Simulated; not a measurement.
Consider BN in the zinc blende structure (space group F-43m, No. 216; a = 3.6241 Å). Axes: x, y, z lie along the cube axes.

Level of theory: PBE, PAW, 420 eV (no SOC), earlier PAW set.

Perturbation: uniaxial strain ε_yy = −2.55 %, all other strain components held at zero, atoms relaxed at fixed cell.

Predict the stress tensor and what it implies for the stiffness.

Stress of the strained cell less that of the base (GPa, compression positive):
```
   4.84    0.00    0.00
   0.00   20.41    0.00
   0.00    0.00    4.84
```

Then −Δσ_ii/ε with ε = -0.0255 gives secant stiffness values (nonlinear terms included at this strain): C22 ≈ 801 GPa, C12 ≈ 190 GPa and C23 ≈ 190 GPa.

As a check, the harmonic strain energy −½ V₀ Δσ:ε is 9.7 meV/atom; the computed energy rise is 9.6 meV/atom.

No phonon test of stability was made.
